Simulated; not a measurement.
Input:

```xyz
2
Lattice="4.1602 0.0000 0.0000 0.0000 4.1602 0.0000 2.0801 -2.0801 2.8243" Properties=species:S:1:pos:R:3 pbc="T T T"
Ca     0.0000     0.0000     0.0000
S      2.0801     2.0801     0.0000
```

No spin polarisation.

Level of theory: PBE (PAW, without spin-orbit coupling). Settings: 10×10×10 k-points, 0.05 eV Fermi–Dirac smearing.

Task: Predict the smallest direct gap, in-plane stress and band gap.

Result: The smallest direct gap is 3.18 eV and the mean in-plane stress (compression positive) is -3.4 GPa. The band gap comes out as 2.45 eV.

The cells carry an imposed strain or load. Whether these cells are dynamically stable was not tested. The cell was made from CaS in the rock salt structure (space group Fm-3m, No. 225) by this change: biaxial strain +3.00 %, plane normal [001], relaxed out of plane.
